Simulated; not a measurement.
Consider this model of amorphous Si$_{20}$O$_{32}$C$_{6}$H$_{16}$. The frame is taken from the quench, at a set temperature of 300 K (mean kinetic temperature of the stretch 367 K), run with the CHGNet potential and a short-range wall. O atoms were pushed apart under 1.9 Å during the dynamics, to hinder bonds among them. The volume is set by the preparation, not predicted. It is a model cell: composition and starting density were chosen by hand, and all elements were melted together. Levels lie close to the Fermi energy in this frame, and no moments were tried. The stretch lasted under a few ps.

```
C3H8O16Si10
1.0
   10.23396     0.00000     0.00000
    0.00000    10.23396     0.00000
    0.00000     0.00000    10.23396
Si O C H
20 32 6 16
Direct
  0.36062   0.18032   0.34836
  0.81542   0.92727   0.95156
  0.37090   0.34777   0.15915
  0.57864   0.77216   0.85732
  0.86638   0.35026   0.41194
  0.22818   0.79142   0.13997
  0.10962   0.20368   0.54447
  0.64226   0.07539   0.77838
  0.31111   0.07679   0.03391
  0.95183   0.69820   0.06898
  0.59016   0.25299   0.08132
  0.55879   0.67531   0.14594
  0.20194   0.52131   0.02130
  0.89450   0.30719   0.10766
  0.92629   0.88489   0.43052
  0.13220   0.83613   0.62679
  0.04528   0.16467   0.90953
  0.54556   0.97958   0.49783
  0.36394   0.83295   0.65380
  0.82692   0.62678   0.34660
  0.66319   0.66376   0.78058
  0.89431   0.29594   0.26465
  0.05274   0.28310   0.79722
  0.90698   0.50539   0.41944
  0.49033   0.85124   0.55735
  0.25467   0.94804   0.66143
  0.07389   0.83162   0.47411
  0.87196   0.97009   0.56184
  0.30202   0.17085   0.17305
  0.88589   0.67844   0.20938
  0.56002   0.74472   0.00638
  0.97936   0.27221   0.50095
  0.82665   0.75626   0.44446
  0.19618   0.09908   0.93326
  0.60243   0.26309   0.25487
  0.43130   0.05790   0.42778
  0.31175   0.92292   0.09131
  0.51688   0.13537   0.86029
  0.79577   0.12848   0.78559
  0.84597   0.77311   0.97090
  0.01156   0.21399   0.05205
  0.26568   0.65290   0.07701
  0.92091   0.45340   0.06043
  0.22256   0.21374   0.41951
  0.23286   0.41632   0.14082
  0.65568   0.91816   0.84504
  0.60376   0.06325   0.62266
  0.08359   0.80629   0.09312
  0.74580   0.27259   0.05473
  0.24433   0.72312   0.62669
  0.42997   0.80619   0.79779
  0.30017   0.49394   0.89316
  0.15546   0.29148   0.70331
  0.90065   0.05912   0.85397
  0.48061   0.31064   0.28993
  0.59671   0.55128   0.72735
  0.02095   0.54208   0.99839
  0.49428   0.11308   0.00433
  0.24236   0.24003   0.73337
  0.73405   0.95608   0.06867
  0.30959   0.57403   0.84078
  0.49547   0.36701   0.04398
  0.53664   0.50443   0.79770
  0.63280   0.55914   0.10391
  0.67740   0.47991   0.69674
  0.55901   0.02457   0.03639
  0.68159   0.60044   0.33655
  0.53741   0.58339   0.64242
  0.00972   0.52869   0.88626
  0.25084   0.76427   0.28193
  0.19081   0.39192   0.69017
  0.82173   0.04923   0.54995
  0.02843   0.84015   0.72713
  0.66352   0.98123   0.41452
```

All values below come from PBE, scalar-relativistic without spin-orbit coupling (plane waves to 420 eV, PAW). Sampling: the zone centre alone; Fermi-Dirac width 0.02 eV; no spin polarisation. One k-point is coarse where levels lie close to the Fermi energy, as here: forces can move by some tenths of an eV/Å on a denser mesh.

What static pressure (without the ions' kinetic part) does the frame have on this sampling and cutoff?

1.24 GPa

Give the forces on the atoms.


```json
[
 {"atom": "Si1", "Fx": "0.60", "Fy": "-0.04", "Fz": "0.56"},
 {"atom": "Si2", "Fx": "0.21", "Fy": "2.07", "Fz": "-1.07"},
 {"atom": "Si3", "Fx": "0.58", "Fy": "-0.54", "Fz": "0.70"},
 {"atom": "Si4", "Fx": "-1.22", "Fy": "0.99", "Fz": "-1.94"},
 {"atom": "Si5", "Fx": "-0.89", "Fy": "-1.08", "Fz": "1.06"},
 {"atom": "Si6", "Fx": "2.04", "Fy": "1.18", "Fz": "1.69"},
 {"atom": "Si7", "Fx": "1.16", "Fy": "-0.56", "Fz": "-0.59"},
 {"atom": "Si8", "Fx": "0.54", "Fy": "-0.76", "Fz": "-1.56"},
 {"atom": "Si9", "Fx": "1.40", "Fy": "-1.78", "Fz": "2.81"},
 {"atom": "Si10", "Fx": "1.87", "Fy": "1.73", "Fz": "-0.21"},
 {"atom": "Si11", "Fx": "1.84", "Fy": "0.25", "Fz": "2.39"},
 {"atom": "Si12", "Fx": "-0.69", "Fy": "-0.32", "Fz": "2.79"},
 {"atom": "Si13", "Fx": "0.69", "Fy": "-0.13", "Fz": "0.17"},
 {"atom": "Si14", "Fx": "-0.28", "Fy": "-0.65", "Fz": "0.78"},
 {"atom": "Si15", "Fx": "-0.74", "Fy": "1.28", "Fz": "0.20"},
 {"atom": "Si16", "Fx": "-1.11", "Fy": "1.16", "Fz": "-1.44"},
 {"atom": "Si17", "Fx": "-1.08", "Fy": "-1.89", "Fz": "-2.63"},
 {"atom": "Si18", "Fx": "2.99", "Fy": "2.55", "Fz": "-0.84"},
 {"atom": "Si19", "Fx": "0.08", "Fy": "-0.92", "Fz": "0.92"},
 {"atom": "Si20", "Fx": "-0.89", "Fy": "0.43", "Fz": "2.26"},
 {"atom": "O21", "Fx": "-0.27", "Fy": "0.01", "Fz": "-0.10"},
 {"atom": "O22", "Fx": "0.39", "Fy": "-0.28", "Fz": "-1.02"},
 {"atom": "O23", "Fx": "0.60", "Fy": "-0.03", "Fz": "0.55"},
 {"atom": "O24", "Fx": "0.08", "Fy": "1.63", "Fz": "-0.91"},
 {"atom": "O25", "Fx": "-1.75", "Fy": "-2.95", "Fz": "0.75"},
 {"atom": "O26", "Fx": "-0.75", "Fy": "0.84", "Fz": "-0.36"},
 {"atom": "O27", "Fx": "0.62", "Fy": "0.16", "Fz": "1.55"},
 {"atom": "O28", "Fx": "0.35", "Fy": "-0.19", "Fz": "-0.15"},
 {"atom": "O29", "Fx": "-0.76", "Fy": "-0.46", "Fz": "0.20"},
 {"atom": "O30", "Fx": "0.23", "Fy": "-0.27", "Fz": "-0.66"},
 {"atom": "O31", "Fx": "-0.29", "Fy": "0.99", "Fz": "-0.69"},
 {"atom": "O32", "Fx": "-1.41", "Fy": "0.70", "Fz": "-0.60"},
 {"atom": "O33", "Fx": "0.25", "Fy": "-1.11", "Fz": "-0.67"},
 {"atom": "O34", "Fx": "-0.97", "Fy": "0.61", "Fz": "-1.07"},
 {"atom": "O35", "Fx": "0.62", "Fy": "-0.22", "Fz": "-2.29"},
 {"atom": "O36", "Fx": "-1.84", "Fy": "1.31", "Fz": "-1.69"},
 {"atom": "O37", "Fx": "-0.33", "Fy": "0.25", "Fz": "-0.33"},
 {"atom": "O38", "Fx": "0.47", "Fy": "0.10", "Fz": "0.25"},
 {"atom": "O39", "Fx": "-1.15", "Fy": "-0.10", "Fz": "0.24"},
 {"atom": "O40", "Fx": "1.29", "Fy": "-0.78", "Fz": "0.26"},
 {"atom": "O41", "Fx": "-0.48", "Fy": "1.05", "Fz": "1.69"},
 {"atom": "O42", "Fx": "1.25", "Fy": "0.16", "Fz": "-0.62"},
 {"atom": "O43", "Fx": "1.21", "Fy": "1.93", "Fz": "-1.11"},
 {"atom": "O44", "Fx": "0.09", "Fy": "0.13", "Fz": "0.63"},
 {"atom": "O45", "Fx": "-1.31", "Fy": "0.37", "Fz": "-0.67"},
 {"atom": "O46", "Fx": "1.61", "Fy": "0.28", "Fz": "0.29"},
 {"atom": "O47", "Fx": "-0.08", "Fy": "0.82", "Fz": "1.84"},
 {"atom": "O48", "Fx": "-4.82", "Fy": "-0.41", "Fz": "-1.12"},
 {"atom": "O49", "Fx": "0.27", "Fy": "-0.59", "Fz": "-0.92"},
 {"atom": "O50", "Fx": "1.92", "Fy": "-1.62", "Fz": "0.23"},
 {"atom": "O51", "Fx": "0.86", "Fy": "-0.65", "Fz": "0.17"},
 {"atom": "O52", "Fx": "-0.84", "Fy": "-0.11", "Fz": "0.01"},
 {"atom": "C53", "Fx": "0.52", "Fy": "-0.37", "Fz": "-0.12"},
 {"atom": "C54", "Fx": "0.26", "Fy": "-1.24", "Fz": "1.52"},
 {"atom": "C55", "Fx": "-2.63", "Fy": "-0.06", "Fz": "1.01"},
 {"atom": "C56", "Fx": "1.80", "Fy": "-0.16", "Fz": "-1.53"},
 {"atom": "C57", "Fx": "-1.65", "Fy": "-1.30", "Fz": "-0.99"},
 {"atom": "C58", "Fx": "1.18", "Fy": "-1.14", "Fz": "-1.09"},
 {"atom": "H59", "Fx": "0.63", "Fy": "-0.41", "Fz": "0.63"},
 {"atom": "H60", "Fx": "0.06", "Fy": "0.25", "Fz": "0.25"},
 {"atom": "H61", "Fx": "-0.02", "Fy": "-0.41", "Fz": "0.14"},
 {"atom": "H62", "Fx": "0.22", "Fy": "0.42", "Fz": "-0.33"},
 {"atom": "H63", "Fx": "-0.75", "Fy": "-0.57", "Fz": "0.93"},
 {"atom": "H64", "Fx": "0.58", "Fy": "-1.18", "Fz": "-0.23"},
 {"atom": "H65", "Fx": "-1.12", "Fy": "0.85", "Fz": "0.12"},
 {"atom": "H66", "Fx": "-1.32", "Fy": "0.86", "Fz": "-0.36"},
 {"atom": "H67", "Fx": "0.53", "Fy": "-0.25", "Fz": "-0.30"},
 {"atom": "H68", "Fx": "0.29", "Fy": "-0.42", "Fz": "0.11"},
 {"atom": "H69", "Fx": "-0.15", "Fy": "0.50", "Fz": "1.42"},
 {"atom": "H70", "Fx": "-0.10", "Fy": "0.58", "Fz": "-0.30"},
 {"atom": "H71", "Fx": "-0.49", "Fy": "0.26", "Fz": "-0.24"},
 {"atom": "H72", "Fx": "0.23", "Fy": "0.08", "Fz": "-0.13"},
 {"atom": "H73", "Fx": "0.23", "Fy": "-0.21", "Fz": "0.07"},
 {"atom": "H74", "Fx": "-0.42", "Fy": "-0.61", "Fz": "-0.27"}
]
```
(forces in eV/Å)
